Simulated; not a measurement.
## Nb_W in monolayer 1H WS2

Computed with PBE, PAW (plane waves to 420 eV). Cell and caveats: 48-site cell; 3×3×1 Γ-centred k-points; start: the W site; no spin–orbit coupling; not converged in cell size.

Neighbours after relaxation, in Å: of the Nb atom: S 2.46, S 2.46, S 2.46, S 2.46, S 2.46, S 2.46.

```json
[
 {"charge": "0†", "moment (μB)": "fractional", "largest move off a lattice site (Å)": "0.05"}
]
```

† Not settled in this cell: fractional moment, a level filled in part. Only the neutral charge was run, so there is no charge-transition level to give.

Starting moments that weren't kept: charge 0 began with 1 μB and ended with 0.4.

All states together cost about 2.7 core-hours (a rough figure).
